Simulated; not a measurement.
Relaxed 64-atom cells of Zn(S,Se) in the zinc blende type, of low symmetry and near-random order, with the end members in the same type and cell. Here −b is the interaction parameter Ω of a regular solution. Left out are ordered and sheared cells and those that changed their type; one cell stands for each fraction.

Level of theory: PBE (plane waves to 420 eV, PAW). Spin–orbit coupling is left out; PBE gaps are too small against experiment.

| cell | fraction of Se | mixing enthalpy (meV a mixed site) |
|---|---|---|
| ZnS | 0 | 0 |
| Zn8S7Se | 0.1250 | 7 |
| Zn4S3Se | 0.2500 | 13 |
| Zn2SSe | 0.5000 | withheld |
| Zn4SSe3 | 0.7500 | 12 |
| ZnSe | 1 | 0 |

Task: Fit y = y0 + (y1 − y0) x − b x (1 − x), with y0 and y1 the end rows to the rows shown by least squares, with x the second column and y the third, and predict the withheld row.

Result: The fit gives b = -66, with a root-mean-square miss of 0.3 on the rows shown. At x = 0.5000 it predicts slightly less than the 18 that the run gives. The withheld cell is a random draw, while the mixed cells in the fit are special quasirandom structures, so part of this small miss may come from the arrangement.
